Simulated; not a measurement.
Take ZnGeP2 in the chalcopyrite structure (space group I-42d, No. 122; a = 5.447 Å, c = 10.730 Å) as the base.

All numbers come from r2SCAN/PAW, no spin-orbit coupling.

Base values:

Lattice parameter a: 5.447 Å
Smallest direct gap: 1.63 eV
Valence-band top at Γ: 0.00, -0.08, -0.08 eV

One thing is altered: a negative pressure, −2 GPa.

### Question
What happens to the lattice parameter a?

### Answer
The lattice parameter a increases by 0.046 Å (5.447 Å → 5.493 Å).

### Question
Estimate the effect on the smallest direct gap.

### Answer
The smallest direct gap rises by 0.04 eV to 1.67 eV.

### Question
How does this affect the valence-band top at Γ?

### Answer
The valence-band top at Γ (three highest levels, from the VBM) is still 0.00, -0.08, -0.08 eV.

Load acts through the strain it causes; cell and atoms are relaxed under it. Stability against distortions was not tested.
